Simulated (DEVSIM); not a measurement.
Device: TiN/Al2O3/p-Si capacitor, at 300 K.

```tsv
layer (left to right)	material	thickness (nm)	Na (cm⁻³)
1	Al2O3	9.20	-
2	Si	6500	7.7e15
```

Metal gate on the left, work function 4.7 eV. Fixed charge at the semiconductor interface 0 cm⁻² (in units of +e); no interface traps.

The device is made up for the run: typed textbook-type constants, with dimensions and the other settings drawn at random. Values at 300 K.

| parameter | Al2O3 | Si |
|---|---|---|
| gap (eV) | 6.8 | 1.124 |
| affinity (eV) | 1.35 | 4.05 |
| permittivity | 9 | 11.7 |
| Nc (cm⁻³) | - | 2.86e19 |
| Nv (cm⁻³) | - | 3.1e19 |

Model (solved in DEVSIM): 1D Poisson equation in equilibrium, Boltzmann statistics, complete ionisation; no quantum confinement or tunnelling. Metal contacts follow the ideal Schottky-Mott rule: no Fermi-level pinning, no interface dipoles.

The Al2O3 thickness was swept, all else fixed.

```tsv
Al2O3 thickness (μm)	capacitance of the dielectric stack (μF/cm²)	minimum of the low-frequency capacitance (μF/cm²)	threshold voltage (band bending 2φF) (V)
0.0037	2.15	0.0347	0.46
0.0051	1.56	0.0345	0.46
0.0064	1.25	0.0339	0.47
0.0078	1.02	0.0334	0.48
0.0092	0.866	0.0330	0.49
0.011	0.724	0.0326	0.50
```

From the first row to the last the capacitance of the dielectric stack goes from 2.15 to 0.724. From the first row to the last the minimum of the low-frequency capacitance goes from 0.0347 to 0.0326.
